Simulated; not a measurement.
# What biaxial strain −0.79 %, plane normal [001], relaxed out of plane does to PbS

The reference is PbS (space group Cmcm, No. 63; a = 4.129 Å, b = 11.736 Å, c = 4.260 Å; a cell from a computed database, its experimental status unchecked). Axes: x, y, z lie along a, b, c of the conventional cell.

Now apply this change: compressive biaxial strain of 0.79 % in the plane normal to [001], as in epitaxy on a mismatched substrate; the out-of-plane cell vector and the atoms relax.

Method: r2SCAN+rVV10 (PAW; 500 eV plane waves; scalar-relativistic without spin-orbit coupling), earlier PAW set. Γ-centred 9×9×8 mesh, Fermi–Dirac width 0.05 eV.

```tsv
quantity	base	changed	shift
volume per atom	25.81 Å³	25.56 Å³	-0.25 Å³
shortest interatomic distance	2.683 Å	2.682 Å	-0.001 Å
pressure (mean of the normal stresses, compression positive)	0.00 GPa	0.31 GPa	+0.31 GPa
band gap	1.34 eV	1.35 eV	+0.01 eV
gap character	indirect, k = (0.444, -0.444, 3/8) in the run's primitive reciprocal basis → near Y	indirect, k = (0, 0.444, 3/8) in the run's primitive reciprocal basis → near Y (equivalent to the base's points; only the choice of primitive cell differs)	–
smallest direct gap	1.49 eV	1.49 eV	0.00 eV
width of the top valence band	2.19 eV	2.23 eV	+0.04 eV
out-of-plane strain	–	+0.61 %	–
mean in-plane stress (compression positive)	–	+0.5 GPa	–
```

Final structure (turned so that z lies along the plane normal):

```
PbS
1.0
    4.09665     0.00000     0.00000
    2.04833     5.82143     0.00000
    0.00000     0.00000     4.28642
Pb S
2 2
Direct
  0.87316   0.25368   0.75000
  0.12684   0.74632   0.25000
  0.64278   0.71444   0.75000
  0.35722   0.28556   0.25000
```

Spin-orbit coupling, missing from the scalar runs, can matter with Pb. No phonon test of stability was made. This is not the structure that PbS has at room temperature and ambient pressure.
